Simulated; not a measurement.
**CuCl, thickness series**

Base system: CuCl in the zinc blende structure (space group F-43m, No. 216; a = 5.424 Å). Axes: x, y, z lie along the cube axes.

Free-standing slabs (2 atom(s) a layer) normal to [110] with 15 Å of vacuum; in-plane cell held at bulk.

All numbers come from PBE (PAW, no spin-orbit coupling).

Notes on the quantities. layer's space group: with vacuum.

| case | gap character | thickness between the outermost nuclei | band gap | layer's space group | shortest interatomic distance |
|---|---|---|---|---|---|
| base | – | – | 0.53 eV | – | 2.349 Å |
| 1 layer | indirect, Z → Γ | – | 2.51 eV | Pmm2 (No. 25) | 2.074 Å |
| 2 layers | direct at Γ | 2.14 Å | 1.42 eV | Pmn2_1 (No. 31) | 2.241 Å |
| 3 layers | indirect, Γ → X | 4.34 Å | 1.53 eV | Pmm2 (No. 25) | 2.231 Å |
| 4 layers | direct at Γ | 6.39 Å | 1.77 eV | Pmn2_1 (No. 31) | 2.191 Å |
| 5 layers | direct at Γ | 8.06 Å | 1.12 eV | Pmm2 (No. 25) | 2.244 Å |
| 6 layers | indirect, Γ → X | 11.04 Å | 1.54 eV | Pmn2_1 (No. 31) | 2.229 Å |
| 7 layers | direct at Γ | 12.07 Å | 1.05 eV | Pmm2 (No. 25) | 2.216 Å |

Whether these cells are dynamically stable was not tested. No Hubbard U is applied. The final runs are not spin-polarised. Labels are those of the standard path for the cell's own space group.
